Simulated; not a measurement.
Time series of an NVE run of AlN (zinc blende; a metastable form), cell Al32N32, begun in the crystal structure [in the run: it stayed crystalline; density 3.15 g/cm³, volume +3 % from the start crystal's]. Calculation: PBE (plane waves, PAW). Free energies are counted from the first row's. On the run's last frame a denser k-mesh moved the forces by 0.021 eV/Å rms, the static pressure by 0.18 GPa and the free energy by -15 meV/atom, which is about how far such values are converged.

| t (fs) | F − F0 (eV) | E_kin (eV) | P (GPa) | gap at the supercell's Γ (eV) |
|---|---|---|---|---|
| 0.0 | 0.000 | 7.405 | 0.90 | 2.62 |
| 72.0 | 0.418 | 6.986 | 1.02 | 2.87 |
| 144.0 | 0.222 | 7.182 | 0.64 | 2.70 |
| 216.0 | 0.282 | 7.123 | 0.66 | 2.84 |
| 288.0 | -0.094 | 7.498 | 0.56 | 2.88 |
| 360.0 | 0.421 | 6.984 | 0.92 | 2.85 |
| 432.0 | 0.130 | 7.273 | 0.59 | 2.87 |
| 504.0 | 0.158 | 7.246 | 0.73 | 2.95 |
| 576.0 | 0.950 | 6.454 | 0.83 | 2.98 |
| 648.0 | -0.471 | 7.872 | 0.15 | 2.84 |
| 720.0 | 1.679 | 5.729 | 1.16 | 2.73 |
| 792.0 | 0.010 | 7.393 | 0.62 | 2.82 |
| 864.0 | 0.239 | 7.164 | 0.49 | 2.91 |
| 936.0 | 0.256 | 7.147 | 0.28 | 2.85 |
| 1008.0 | -0.233 | 7.634 | 0.53 | 2.92 |
| 1080.0 | 0.127 | 7.276 | 1.22 | 2.89 |
| 1152.0 | -0.245 | 7.646 | 0.99 | 2.78 |
| 1224.0 | -1.111 | 8.510 | 0.46 | 2.88 |
| 1296.0 | -0.191 | 7.593 | 0.61 | 2.81 |
| 1368.0 | -0.918 | 8.319 | 0.47 | 2.79 |
| 1440.0 | -0.725 | 8.126 | 0.70 | 2.89 |
| 1512.0 | 0.432 | 6.971 | 1.19 | 2.74 |
| 1584.0 | -0.175 | 7.577 | 0.77 | 2.94 |
| 1656.0 | 0.236 | 7.168 | 0.69 | 2.90 |
| 1728.0 | 0.259 | 7.145 | 1.21 | 2.91 |
| 1800.0 | 0.216 | 7.186 | 0.71 | 2.83 |
| 1872.0 | -0.186 | 7.587 | 0.42 | 2.79 |
| 1944.0 | -0.020 | 7.420 | 0.37 | 2.95 |
| 2016.0 | -0.116 | 7.518 | 0.59 | 2.85 |
| 2088.0 | -0.057 | 7.458 | 0.78 | 2.90 |
| 2160.0 | 0.399 | 7.003 | 0.82 | 2.70 |
| 2232.0 | 0.660 | 6.744 | 1.00 | 2.84 |
| 2304.0 | 0.105 | 7.297 | 0.30 | 2.82 |
| 2376.0 | 0.865 | 6.538 | 0.95 | 2.85 |
| 2448.0 | -0.079 | 7.480 | 0.75 | 2.86 |

### Question
Estimate the mean temperature and pressure of the run and judge its energy conservation.

### Answer
With 3N − 3 = 189 degrees of freedom, T = 2⟨E_kin⟩/((3N − 3)k_B) = 877 ± 1 K over all steps; mean pressure 0.62 ± 0.01 GPa; F + E_kin drifts by -0.02 meV/atom per ps, negligible against the kinetic energy. The gap at the supercell's Γ point averages 2.84 eV.
